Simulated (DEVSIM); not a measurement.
Device: Pd/ZrO2/n-Si capacitor, at 300 K.

Layer 1 from the left is ZrO2, thickness (nm) 5.90. Layer 2 from the left is Si, thickness (nm) 1700, Nd (cm⁻³) 1.2e17.

Metal gate on the left, work function 5.2 eV. Fixed charge at the semiconductor interface 9.5e10 cm⁻² (in units of +e); interface traps 2.5e11 cm⁻² eV⁻¹, uniform in energy, neutral level at 0.5 of the gap above the valence band.

This is a model device: material constants are rounded textbook-type values typed into the input, and sizes, dopings and lifetimes were drawn at random. Values at 300 K.

ZrO2: gap (eV) 5.7, affinity (eV) 2.6, permittivity 25. Si: gap (eV) 1.124, affinity (eV) 4.05, permittivity 11.7, Nc (cm⁻³) 2.86e19, Nv (cm⁻³) 3.1e19.

DEVSIM, 1D Poisson equation in equilibrium, Boltzmann statistics, complete ionisation; no quantum confinement or tunnelling. Metal contacts follow the ideal Schottky-Mott rule: no Fermi-level pinning, no interface dipoles.

Question: What does the simulation give for the minimum of the low-frequency capacitance, the threshold voltage (band bending 2φF), the flat-band voltage?

Answer: minimum of the low-frequency capacitance 0.155 μF/cm²; threshold voltage (band bending 2φF) 0.11 V; flat-band voltage 1.01 V.
